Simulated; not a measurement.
Here is the system:

```xyz
2
Lattice="0.0375 2.7644 2.7644 2.7644 0.0375 2.7644 2.7644 2.7644 0.0375" Properties=species:S:1:pos:R:3 pbc="T T T"
Mg     0.0000     0.0000     0.0000
Se     2.7831     2.7831     2.7831
```

Level of theory: r2SCAN with spin-orbit coupling, rigid bands (plane waves, PAW). Condition of this run: uniaxial stress along [111] of -2 GPa (compression positive) (the target of the relaxation). How the cell was made: cell and atoms relaxed with r2SCAN, then loaded as said.

Task: What conductivity effective mass do dilute electrons have at 300 K?

Result: 0.31 mₑ.

Task: Predict the hole conductivity mass (n e² τ/σ) at 300 K, with σ averaged over directions.

Result: 0.75 mₑ. This average hides a strong anisotropy: under this load, holes are much heavier along [111] than across it.

Task: And the band gap?

Result: 2.25 eV at this level; semilocal functionals usually fall short of the measured gap.

Rigid bands, one relaxation time for all states, no polarons.
